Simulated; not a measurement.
## Worked sum: formation energy of AlC16 (C2/m) from the elements

This concerns the formation energy of AlC16 (C2/m) from the elements. Reaction: Al (fcc) + 16 C (graphite) → AlC16 (C2/m). Negative: the products are lower in energy. The value is per atom of the solid.

AlC16 (C2/m), 17 atoms in the cell; this is a structure built by hand that this text hasn't matched to a measured one. The label C2/m holds for the r2SCAN+D4 geometry; the PBE+D3(BJ) relaxation ends in the lower symmetry Cm. Conventional cell from PBE+D3(BJ): a = 8.623 Å, b = 4.979 Å, c = 6.916 Å, α = 90.00°, β = 101.74°, γ = 90.00°.

The program with PAW potentials; structures come from PBE+D3(BJ) relaxations, nuclei static, no net charge. The program runs with its default PAW set. Other levels take these structures, unless marked own geometry. Larger cells are relaxed on a coarser mesh till forces fall under 0.03 eV/Å, which some starts already meet.

Total energies of the cells in eV, at zero smearing width. They compare only within one column; the weights balance every element.

| cell | atoms | weight | PBE+D3(BJ) | r2SCAN+D4 (own geometry) |
|---|---|---|---|---|
| AlC16 (C2/m) | 17 | +1 | -4550.91784 | -4564.18550 |
| Al (fcc) | 1 | −1 | -537.84798 | -540.53461 |
| C (graphite) | 4 | −4 | -1004.33912 | -1006.97076 |

PBE+D3(BJ): (-4550.91784) − (-537.84798) − 4 × (-1004.33912) = 4.287 eV; dividing by 17 atoms gives 0.25 eV/atom.

r2SCAN+D4 (own geometry): (-4564.18550) − (-540.53461) − 4 × (-1006.97076) = 4.232 eV; dividing by 17 atoms gives 0.25 eV/atom.

What follows from the PBE+D3(BJ) value: A formula unit of AlC16 has 17 atoms, so it forms with 0.2522 × 17 = 4.287 eV, or 413.6 kJ/mol at 96.485 kJ/mol per eV.
